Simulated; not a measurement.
The complex Cu vacancy + Rh on the Cu site in fcc Cu (the Cu site; Cu 2.57 Å away) and its isolated parts, neutral cells.

These are PBE, PAW (plane waves to 420 eV) values and carry that method's errors. Details: 32-site cell; 6×6×6 shifted k-points; no Hubbard U; energies good to tenths of an eV; the relaxation kept the symmetry of the starting site.

```csv
defect,charge,"E_f, elements as references (eV)"
Cu vacancy,0,1.11
Rh on the Cu site,0,0.01
Cu vacancy + Rh on the Cu site,0,1.16
```

Binding energy, the parts less the complex: 1.11 + 0.01 − (1.16) = -0.04 eV, within the error of this cell, so no clear binding.
